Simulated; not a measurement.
# A computed series for Lu: element substitutions

The parent structure is Lu in the hcp (Mg type) structure (space group P6_3/mmc, No. 194).

```
CELL_PARAMETERS angstrom
      3.44514     0.00000     0.00000
     -1.72257     2.98358     0.00000
      0.00000     0.00000     5.34885
ATOMIC_POSITIONS crystal
  Lu 0.33333 0.66667 0.75000
  Lu 0.66667 0.33333 0.25000
```

Each row replaces one element on all its sites; cell and atoms are relaxed.

Levels (PAW): PBEsol (420 eV, spin-orbit coupling left out); r2SCAN (500 eV, no spin-orbit coupling).

Pressures by level, all at the geometries relaxed with PBEsol:

| case | PBEsol | r2SCAN |
|---|---|---|
| base | 0.0 GPa | 2.7 GPa |
| Lu → Na | 0.0 GPa | 0.3 GPa |
| Lu → Hf | 0.0 GPa | 4.0 GPa |
| Lu → Li | 0.0 GPa | 0.5 GPa |

Single points use the geometry relaxed with PBEsol. Their cutoffs differ, which shifts pressures a little. Stability against distortions was not tested. All final runs are without spin polarisation. This is not the structure that Na has at room temperature and ambient pressure. This is not the structure that Li has at room temperature and ambient pressure.
